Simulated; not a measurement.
**A computed series for SnTe: response to strain**

Take SnTe in the rock salt structure (space group Fm-3m, No. 225) as the base.

```yaml
crystal:
  lattice:
    - [0.00000, 3.20463, 3.20463]
    - [3.20463, 0.00000, 3.20463]
    - [3.20463, 3.20463, 0.00000]
  atoms:
    - { symbol: Te, position: [0.00000, 0.00000, 0.00000] }
    - { symbol: Sn, position: [0.50000, 0.50000, 0.50000] }
```

Cartesian axes are those of the cell as printed.

Strains are applied to the cell and any free atomic positions relax; under stress the whole cell relaxes.

The values are results of PBE (plane waves to 420 eV, PAW, no SOC), earlier PAW set, not measurements.

Notes on the quantities. energy relative to the base: free energy F.

```csv
change,band gap,energy relative to the base,shortest interatomic distance,space group
base,0.05 eV,0 meV/atom,3.205 Å,Fm-3m (No. 225)
isotropic strain +5.02 %,0.40 eV,?,3.366 Å,Fm-3m (No. 225)
uniaxial strain ε_yy = −0.28 %,zero,+0.1 meV/atom,3.196 Å,I4/mmm (No. 139)
"uniaxial stress, 2 GPa tension along x",0.08 eV,?,3.203 Å,I4/mmm (No. 139)
```

Task: What belongs in the blanks?

Result: 
- isotropic strain +5.02 %, energy relative to the base: +80 meV/atom
- uniaxial stress, 2 GPa tension along x, energy relative to the base: +4.3 meV/atom

Spin-orbit coupling, missing from the scalar runs, can matter with Te. Beyond what the load breaks, stability against distortions was not tested. The final runs are not spin-polarised. Gaps under 0.05 eV, about the width of the smearing, are given as zero. The zero or small gap of SnTe can change with the level of theory.

The program is an electronic-structure code.
